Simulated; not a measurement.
**Nb: response to strain**

The reference is Nb in the bcc (W type) structure (space group Im-3m, No. 229; a = 3.311 Å; relaxed with 0.1 eV smearing). Axes: x, y, z lie along the cube axes.

Strains are applied to the cell and any free atomic positions relax; under biaxial strain the out-of-plane vector relaxes too.

All numbers come from PBE, scalar-relativistic without spin-orbit coupling, earlier PAW set.

Candidates:
(a) isotropic strain +2.07 %
(b) uniaxial strain ε_zz = +2.39 %
(c) biaxial strain −0.59 %, plane normal [001], relaxed out of plane

Notes on the quantities. energy relative to the base: free energy F.

Problem. Order them by energy relative to the base, highest first.

Solution. (a) isotropic strain +2.07 % (+35 meV/atom), (b) uniaxial strain ε_zz = +2.39 % (+7.6 meV/atom), (c) biaxial strain −0.59 %, plane normal [001], relaxed out of plane (+0.9 meV/atom)

Stability against distortions was not tested. The final runs are not spin-polarised.
